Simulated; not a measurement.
# (ZnO)6/(NbN)6 rock salt (001) superlattice on ZnO (ZnO and NbN built in this type, which need not be the stable form)

A (001) superlattice of 6 layers of ZnO and 6 of NbN (both in the rock salt type), in-plane lattice that of ZnO; the cell holds Zn6O6Nb6N6. Both layers start as rock salt, which need not be the stable form. On relaxation the NbN layer distorts away from ideal rock salt: its Nb planes pair up along the normal, with alternating short and long spacings, and the N planes shift against them. The barrier is that of this distorted layer. NbN is a metal, and barriers are from its Fermi level to the edges of the other layer. The hole barrier exceeds the PBE gap of bulk rock salt ZnO (0.75 eV, an underestimate), so the Fermi level lies in ZnO's conduction band: there is no electron barrier, electrons spill into the ZnO, and the hole barrier depends on that spilled charge and on the layer thickness. It is not a reliable Schottky barrier.

Calculation: PBE (plane waves to 420 eV, PAW). No spin–orbit coupling; the runs are not spin-polarised. Its k-point mesh 12×12×2, Fermi–Dirac width 0.05 eV.

```
Item                                                                                   Result
----------------------------------------------------------------------  ---------------------
period                                                                                26.79 Å
in-plane lattice vector                                                               3.062 Å
strain of bulk NbN held on this lattice, in plane and along the normal  -2.07 %, then +1.14 %
hole barrier (PBE)                                                                    2.21 eV
```

```yaml
crystal:
  lattice:
    - [3.06177, 0.00000, 0.00000]
    - [0.00000, 3.06177, 0.00000]
    - [0.00000, 0.00000, 26.79481]
  atoms:
    - { symbol: Zn, position: [0.00000, 0.00000, 0.00211] }
    - { symbol: O, position: [0.50000, 0.50000, 0.99831] }
    - { symbol: Zn, position: [0.50000, 0.50000, 0.08256] }
    - { symbol: O, position: [0.00000, 0.00000, 0.08145] }
    - { symbol: Zn, position: [0.00000, 0.00000, 0.16388] }
    - { symbol: O, position: [0.50000, 0.50000, 0.16327] }
    - { symbol: Zn, position: [0.50000, 0.50000, 0.24477] }
    - { symbol: O, position: [0.00000, 0.00000, 0.24538] }
    - { symbol: Zn, position: [0.00000, 0.00000, 0.32609] }
    - { symbol: O, position: [0.50000, 0.50000, 0.32719] }
    - { symbol: Zn, position: [0.50000, 0.50000, 0.40654] }
    - { symbol: O, position: [0.00000, 0.00000, 0.41033] }
    - { symbol: Nb, position: [0.00000, 0.00000, 0.49705] }
    - { symbol: N, position: [0.50000, 0.50000, 0.48734] }
    - { symbol: Nb, position: [0.50000, 0.50000, 0.57137] }
    - { symbol: N, position: [0.00000, 0.00000, 0.58138] }
    - { symbol: Nb, position: [0.00000, 0.00000, 0.66713] }
    - { symbol: N, position: [0.50000, 0.50000, 0.65716] }
    - { symbol: Nb, position: [0.50000, 0.50000, 0.74151] }
    - { symbol: N, position: [0.00000, 0.00000, 0.75149] }
    - { symbol: Nb, position: [0.00000, 0.00000, 0.83727] }
    - { symbol: N, position: [0.50000, 0.50000, 0.82726] }
    - { symbol: Nb, position: [0.50000, 0.50000, 0.91159] }
    - { symbol: N, position: [0.00000, 0.00000, 0.92130] }
```
